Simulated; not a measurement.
ZnS (I-4m2), the program with PBEsol with spin-orbit coupling, rigid bands: Condition of this run: biaxial stress xx = yy = 1 GPa (compression positive) (the target of the relaxation). band gap 2.07 eV, N_c = 1.85e18 cm⁻³ and N_v = 2.79e19 cm⁻³ at 300 K, conductivity masses along z (a = (0.00, 2.65, 2.71) Å; b = (2.65, 0.00, 2.71) Å; c = (2.65, 2.65, 0.00) Å) of 0.181 mₑ (electrons) and 0.836 mₑ (holes). Take k_BT = 0.02585 eV.

Problem. What thermal injection velocity √(2k_BT/πm) limits a ballistic channel along the direction named?

Solution. 1.26e7 cm/s for electrons and 5.88e6 cm/s for holes, a ratio of √(m_h/m_e) = 2.15, for dilute carriers.

Problem. What built-in voltage has an abrupt junction with N_A = 1e17 and N_D = 1e17 cm⁻³, all dopants ionised?

Solution. V_bi = E_g/e − (k_BT/e) ln(N_c N_v/(N_A N_D)) = 2.07 − 0.02585 × 8.55 = 1.85 V. It follows the computed gap one for one.

Problem. A film of it is 8 nm thick, with its normal along the direction named. Estimate the confinement energies in an infinite well.

Solution. ħ²π²/(2m t²) = 0.376 eV·nm²/(m/mₑ × t²) gives 32.5 meV for electrons and 7.03 meV for holes, so the gap would widen to about 2.11 eV. Finite barriers and nonparabolic bands lower this, and with several valleys or bands the heaviest mass along the normal sets the lowest level, not this average.

Rigid, parabolic bands with the computed gap; masses take one relaxation time for all states.
